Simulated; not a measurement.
We consider BaTiO3 (Amm2, No. 38, 5 atoms in the cell; start mp-5777), described by PBEsol (PAW).

Settings: plane-wave cutoff 520 eV, 8×8×8 k mesh, Fermi–Dirac smearing 0.01 eV, no spin polarisation, scalar-relativistic PAW data made under PBE.

Cell (relaxed at this level):

```
CELL_PARAMETERS angstrom
      3.95015     0.00000     0.00000
      0.00000     2.82825     2.83853
      0.00000    -2.82825     2.83853
ATOMIC_POSITIONS crystal
  Ba 0.00000 0.00356 0.00356
  Ti 0.50000 0.51639 0.51639
  O  0.50000 0.98152 0.49037
  O  0.50000 0.49037 0.98152
  O  0.00000 0.48805 0.48805
```

**Question.** Give the computed band gap and bulk modulus.

**Answer.** 
* **band gap**: 2.15 eV (on the SCF k mesh)
* **bulk modulus**: 122 GPa

Note: the relaxation could not lower the start's symmetry, so the cell can be a saddle point above a distorted one; the bulk modulus is −V dP/dV from two relaxed cells at ±2 % in volume.

Spin–orbit coupling is not included.

A start named mp-… is a Materials Project structure, which need not be a measured phase.
